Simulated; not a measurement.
Base system: CaO in the rock salt structure (space group Fm-3m, No. 225; a = 4.8308 Å). Axes: x, y, z lie along the cube axes.

The values are results of PBE, PAW, 420 eV (spin-orbit coupling left out), not measurements.

Base values:

| Item | Value |
|---|---|
| Valence-band top at Γ | 0.00, 0.00, 0.00 eV |
| Band gap | 3.66 eV |

It is then changed as follows: tensor shear ε_xy = +2.00 % (engineering shear γ = 0.0400); the atoms relax in the strained cell.

Question: What happens to the valence-band top at Γ, stress and band gap?

Answer: The valence-band top at Γ (three highest levels, from the VBM) becomes 0.00, -0.07, -0.13 eV (base: 0.00, 0.00, 0.00 eV); the stress (xx, yy, zz, yz, xz, xy; compression positive) is (0.06, 0.06, -0.10, 0.00, 0.00, -3.03) GPa; the band gap decreases by 0.08 eV (3.66 eV → 3.58 eV).

No phonon test of stability was made.
